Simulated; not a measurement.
Starting geometry of a relaxation of a model of amorphous Si30N44Zr3, as a machine-learned potential (CHGNet) left it. It is a model cell: composition and starting density were chosen by hand, and all elements were melted together.

```
Zr3N44Si30
1.0
    9.55201     0.00000     0.00000
    0.00000     9.55201     0.00000
    0.00000     0.00000     9.55201
Si N Zr
30 44 3
Direct
  0.01245   0.45244   0.95439
  0.36106   0.20429   0.25184
  0.47766   0.47881   0.81148
  0.48337   0.39415   0.40589
  0.93644   0.94873   0.11520
  0.71577   0.40211   0.02117
  0.17048   0.90054   0.25426
  0.84723   0.93972   0.38565
  0.37083   0.74666   0.01483
  0.09349   0.41156   0.26822
  0.60404   0.70279   0.79604
  0.53799   0.97291   0.68211
  0.45354   0.02562   0.00357
  0.98006   0.01649   0.67300
  0.49454   0.47962   0.11755
  0.31946   0.61819   0.32111
  0.72938   0.95561   0.90442
  0.18125   0.95246   0.92773
  0.05553   0.60970   0.70131
  0.61901   0.18449   0.45318
  0.75159   0.18537   0.72258
  0.26436   0.84239   0.69907
  0.78329   0.76947   0.56125
  0.97966   0.32468   0.54578
  0.79331   0.48797   0.72669
  0.77930   0.39228   0.28878
  0.68410   0.12740   0.17395
  0.15307   0.19202   0.04127
  0.26434   0.51802   0.56401
  0.05227   0.67985   0.05003
  0.62631   0.11945   0.61691
  0.66109   0.35990   0.41902
  0.83772   0.44648   0.90161
  0.75248   0.78292   0.37791
  0.72330   0.07922   0.34734
  0.28261   0.03690   0.27363
  0.91215   0.77232   0.09545
  0.04077   0.51163   0.12473
  0.32579   0.85774   0.87056
  0.18640   0.80492   0.07932
  0.45138   0.64567   0.87830
  0.54149   0.39096   0.96423
  0.35386   0.40892   0.70179
  0.38108   0.94081   0.59885
  0.11620   0.93795   0.75471
  0.10083   0.30667   0.91382
  0.99687   0.95735   0.28562
  0.89357   0.91451   0.55609
  0.18301   0.26756   0.19954
  0.29366   0.11115   0.95020
  0.71324   0.77865   0.91401
  0.68199   0.52396   0.16272
  0.94223   0.37169   0.36916
  0.56785   0.02936   0.85862
  0.82858   0.32834   0.65029
  0.26903   0.78615   0.35097
  0.42914   0.37389   0.23807
  0.43803   0.20760   0.42816
  0.20532   0.68289   0.63543
  0.06673   0.60920   0.88192
  0.50823   0.13411   0.14134
  0.05318   0.04390   0.02276
  0.77444   0.28020   0.14184
  0.62573   0.53526   0.72515
  0.38341   0.61444   0.14586
  0.09599   0.43855   0.63252
  0.87899   0.63043   0.64593
  0.62695   0.81305   0.65144
  0.84661   0.05610   0.79848
  0.42602   0.55466   0.46256
  0.48324   0.86745   0.10254
  0.76413   0.99705   0.08042
  0.19029   0.50830   0.37946
  0.05004   0.16578   0.59658
  0.69525   0.75769   0.14429
  0.21251   0.24593   0.73769
  0.43089   0.92767   0.37451
```

Computed with PBE, scalar-relativistic without spin-orbit coupling (plane waves to 420 eV, PAW). Sampling: the zone centre alone; Fermi-Dirac width 0.02 eV; no spin polarisation. The cell may change its shape at fixed volume.

Neighbours within Si-Si 2.60 Å, Si-N 2.14 Å, Si-Zr 2.93 Å, N-N 1.70 Å, N-Zr 2.71 Å, Zr-Zr 3.41 Å count as bonded. Two cations that share two anions don't count as bonded, nor two that share one unless they lie closer than Si-Si 2.38 Å, Si-Zr 2.85 Å, Zr-Zr 3.32 Å.

What does the relaxation do?

The energy falls by 10 meV/atom in 12 steps, and the largest force component goes from 1.03 to 0.019 eV/Å. The calculation finished and met its thresholds. Stress components of up to 3.8 GPa stay. Mean coordination at one set of cut-offs (metal atoms count anions alone where O, N, F or Cl are present): Si 4.10 to 4.10, N 3.14 to 3.14, Zr 5.00 to 5.00.

How do the atoms move (Å, apart from the cell's own change and a common shift)?


```
atom     dx     dy     dz
----  -----  -----  -----
N41    0.15  -0.04   0.10
N34   -0.10   0.10  -0.05
Si21   0.11  -0.03  -0.10
N58   -0.08   0.08   0.07
N50    0.00  -0.11   0.07
N61    0.00  -0.07   0.11
Zr77   0.03  -0.07  -0.10
N39   -0.04  -0.11   0.00
Zr75  -0.01  -0.10  -0.02
N65   -0.07  -0.05  -0.05
N64    0.00   0.06  -0.08
Si13   0.02  -0.04   0.09
N68    0.05   0.08   0.03
N31   -0.03   0.06   0.06
Si20  -0.08   0.05   0.03
N35   -0.06   0.02   0.06
N54   -0.01  -0.05   0.06
Si15  -0.05  -0.04  -0.05
N71    0.04  -0.06   0.02
N42    0.03  -0.04  -0.06
N46    0.07  -0.01   0.00
Si8   -0.03   0.06   0.01
N47   -0.02   0.06   0.03
N51    0.07   0.00   0.00
Si16  -0.02  -0.04  -0.05
N70    0.02   0.05  -0.03
Zr76   0.04   0.05  -0.01
N40   -0.03   0.04   0.03
Si4   -0.02   0.04  -0.03
Si3    0.05   0.02  -0.02
N55   -0.03   0.03  -0.04
N36    0.03  -0.04  -0.03
Si11   0.05   0.03   0.00
Si28  -0.01  -0.05   0.02
Si12  -0.01   0.03   0.04
Si25  -0.01   0.03  -0.04
N37    0.00   0.03   0.04
N44    0.02   0.05   0.00
Si18   0.00  -0.05   0.02
Si1    0.03  -0.02  -0.03
N43    0.01   0.05  -0.01
Si14   0.04   0.02  -0.01
N33    0.01  -0.04  -0.03
Si22   0.03   0.01  -0.04
N57    0.00  -0.03  -0.04
N56    0.05  -0.01   0.00
N74    0.00   0.04   0.01
N32   -0.04  -0.01   0.00
Si29   0.02   0.03  -0.02
Si2   -0.03  -0.01   0.04
N49   -0.03  -0.01   0.03
N59    0.01   0.01  -0.04
N38   -0.04   0.00  -0.02
Si26  -0.04  -0.01   0.00
N62   -0.03  -0.02  -0.02
N52   -0.01  -0.03   0.02
N67    0.00   0.02  -0.03
Si23  -0.01   0.03  -0.02
N72   -0.02  -0.02   0.02
Si9    0.03  -0.02   0.00
Si24  -0.01   0.03   0.01
Si10  -0.03   0.01  -0.02
Si19   0.01   0.02  -0.02
Si30  -0.02   0.02   0.01
Si17   0.02  -0.02  -0.01
N53   -0.02   0.01   0.00
N45    0.02   0.00  -0.01
N69    0.02   0.01   0.01
Si27   0.01   0.00   0.02
N66    0.00   0.00   0.02
Si7   -0.01   0.00   0.02
Si6    0.01  -0.01  -0.01
N73   -0.01  -0.01   0.01
N63    0.00  -0.02   0.00
N60   -0.01  -0.01  -0.01
N48    0.01   0.01   0.01
Si5   -0.01   0.01   0.00
```
